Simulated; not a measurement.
Pressure series in HfN

Start from HfN in the rock salt structure (space group Fm-3m, No. 225; a = 4.5259 Å).

Cell and atoms are relaxed at each pressure.

Method: Kohn–Sham DFT with the r2SCAN functional, run with PAW and 500 eV plane waves, no spin-orbit coupling, earlier PAW set.

```tsv
change	density	shortest interatomic distance
base	13.79 g/cm³	4.276 bohr
pressure −2 GPa	13.69 g/cm³	[?]
pressure −1 GPa	[?]	4.281 bohr
pressure 3 GPa	13.94 g/cm³	4.262 bohr
pressure 7 GPa	14.12 g/cm³	4.243 bohr
pressure 15 GPa	14.47 g/cm³	4.208 bohr
pressure 30 GPa	15.07 g/cm³	4.152 bohr
pressure 50 GPa	15.77 g/cm³	4.090 bohr
pressure 75 GPa	[?]	4.025 bohr
pressure 100 GPa	17.23 g/cm³	3.970 bohr
```

Q: Fill in the withheld entries from the trend.

A: 
- pressure −2 GPa, shortest interatomic distance: 4.287 bohr
- pressure −1 GPa, density: 13.74 g/cm³
- pressure 75 GPa, density: 16.54 g/cm³

Load acts through the strain it causes; cell and atoms are relaxed under it. Whether these cells are dynamically stable was not tested. No other phases were tried under pressure. The final runs are not spin-polarised. An odd electron count without spin: HfN.
